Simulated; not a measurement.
Cell and atoms of liquid or glassy (it is in mid-quench) silicon nitride (Si₃₀N₄₀): The frame is taken from the quench, at a set temperature of 1485 K (mean kinetic temperature of the ramp that ends there 1528 K), run with the CHGNet potential and a short-range wall. N atoms were pushed apart under 1.9 Å during the dynamics, to hinder bonds among them. The volume is set by the preparation, not predicted. It is a model cell: composition and starting density were chosen by hand, and all elements were melted together. The stretch lasted under a few ps.

```yaml
crystal:
  lattice:
    - [9.12290, 0.00000, 0.00000]
    - [0.00000, 9.12290, 0.00000]
    - [0.00000, 0.00000, 9.12290]
  atoms:
    - { symbol: Si, position: [0.74500, 0.71235, 0.85782] }
    - { symbol: Si, position: [0.37484, 0.48837, 0.33835] }
    - { symbol: Si, position: [0.05670, 0.65650, 0.86119] }
    - { symbol: Si, position: [0.45294, 0.25347, 0.57739] }
    - { symbol: Si, position: [0.76202, 0.16907, 0.78815] }
    - { symbol: Si, position: [0.50485, 0.78816, 0.67886] }
    - { symbol: Si, position: [0.68222, 0.64724, 0.54321] }
    - { symbol: Si, position: [0.96063, 0.08034, 0.05676] }
    - { symbol: Si, position: [0.17559, 0.59826, 0.17417] }
    - { symbol: Si, position: [0.58462, 0.44161, 0.78280] }
    - { symbol: Si, position: [0.29926, 0.53536, 0.63268] }
    - { symbol: Si, position: [0.27761, 0.81352, 0.42456] }
    - { symbol: Si, position: [0.94462, 0.93763, 0.80955] }
    - { symbol: Si, position: [0.89073, 0.42506, 0.59945] }
    - { symbol: Si, position: [0.24859, 0.08924, 0.76501] }
    - { symbol: Si, position: [0.34356, 0.32885, 0.00767] }
    - { symbol: Si, position: [0.20850, 0.89131, 0.98183] }
    - { symbol: Si, position: [0.95240, 0.71863, 0.38388] }
    - { symbol: Si, position: [0.90191, 0.19488, 0.35705] }
    - { symbol: Si, position: [0.73477, 0.97396, 0.26191] }
    - { symbol: Si, position: [0.52463, 0.01351, 0.97826] }
    - { symbol: Si, position: [0.06346, 0.32704, 0.85265] }
    - { symbol: Si, position: [0.47661, 0.11529, 0.30385] }
    - { symbol: Si, position: [0.67260, 0.38619, 0.37597] }
    - { symbol: Si, position: [0.86485, 0.52406, 0.09425] }
    - { symbol: Si, position: [0.75406, 0.81992, 0.09355] }
    - { symbol: Si, position: [0.17150, 0.30217, 0.51830] }
    - { symbol: Si, position: [0.14854, 0.02179, 0.29878] }
    - { symbol: Si, position: [0.60021, 0.28917, 0.06437] }
    - { symbol: Si, position: [0.66810, 0.01878, 0.57024] }
    - { symbol: N, position: [0.29735, 0.67559, 0.30111] }
    - { symbol: N, position: [0.35138, 0.97664, 0.92539] }
    - { symbol: N, position: [0.62435, 0.61405, 0.73552] }
    - { symbol: N, position: [0.51805, 0.40088, 0.94575] }
    - { symbol: N, position: [0.94174, 0.16988, 0.89471] }
    - { symbol: N, position: [0.09004, 0.19833, 0.37292] }
    - { symbol: N, position: [0.24460, 0.25379, 0.88022] }
    - { symbol: N, position: [0.13176, 0.02066, 0.10693] }
    - { symbol: N, position: [0.28139, 0.16124, 0.59161] }
    - { symbol: N, position: [0.91951, 0.75037, 0.78453] }
    - { symbol: N, position: [0.31084, 0.73193, 0.61034] }
    - { symbol: N, position: [0.72924, 0.63539, 0.03085] }
    - { symbol: N, position: [0.60758, 0.95040, 0.13437] }
    - { symbol: N, position: [0.60379, 0.83657, 0.53533] }
    - { symbol: N, position: [0.48237, 0.28911, 0.38682] }
    - { symbol: N, position: [0.95448, 0.50243, 0.93620] }
    - { symbol: N, position: [0.87898, 0.60715, 0.52229] }
    - { symbol: N, position: [0.44103, 0.16335, 0.11354] }
    - { symbol: N, position: [0.87453, 0.92776, 0.98088] }
    - { symbol: N, position: [0.11774, 0.96404, 0.80754] }
    - { symbol: N, position: [0.63891, 0.07302, 0.38728] }
    - { symbol: N, position: [0.15872, 0.54574, 0.75773] }
    - { symbol: N, position: [0.03162, 0.31768, 0.65615] }
    - { symbol: N, position: [0.29093, 0.42236, 0.17475] }
    - { symbol: N, position: [0.85746, 0.11769, 0.20301] }
    - { symbol: N, position: [0.83447, 0.02991, 0.68321] }
    - { symbol: N, position: [0.60464, 0.85548, 0.83209] }
    - { symbol: N, position: [0.67109, 0.16962, 0.94603] }
    - { symbol: N, position: [0.33363, 0.98704, 0.36753] }
    - { symbol: N, position: [0.45119, 0.41747, 0.65279] }
    - { symbol: N, position: [0.81285, 0.80480, 0.27685] }
    - { symbol: N, position: [0.57200, 0.15509, 0.67397] }
    - { symbol: N, position: [0.22414, 0.46653, 0.47194] }
    - { symbol: N, position: [0.09898, 0.86405, 0.39483] }
    - { symbol: N, position: [0.16935, 0.70726, 0.00424] }
    - { symbol: N, position: [0.80743, 0.32315, 0.46767] }
    - { symbol: N, position: [0.56139, 0.53636, 0.39930] }
    - { symbol: N, position: [0.99155, 0.58488, 0.21385] }
    - { symbol: N, position: [0.71695, 0.38228, 0.18389] }
    - { symbol: N, position: [0.76642, 0.36637, 0.74787] }
```

All values below come from PBE, scalar-relativistic without spin-orbit coupling (plane waves to 420 eV, PAW). Sampling: the zone centre alone; Fermi-Dirac width 0.1 eV; no spin polarisation.

**Question.** What static pressure (without the ions' kinetic part) does the frame have on this sampling and cutoff?

**Answer.** 3.80 GPa

**Question.** Which atoms bear the largest forces, and how large is the r.m.s. force component?

**Answer.** Si24 (7.72 eV/Å along [-0.69, 0.11, -0.72]), Si27 (5.85 eV/Å along [-0.62, -0.73, 0.28]), Si20 (5.01 eV/Å along [-0.11, 0.74, 0.66]), Si6 (4.78 eV/Å along [-0.56, -0.17, 0.81]), N32 (4.77 eV/Å along [0.63, 0.29, -0.72]), N67 (4.66 eV/Å along [0.60, 0.60, 0.52]), N58 (4.64 eV/Å along [-0.55, -0.81, 0.20]), Si3 (4.54 eV/Å along [0.23, -0.97, 0.00]). The r.m.s. component is 1.97 eV/Å.
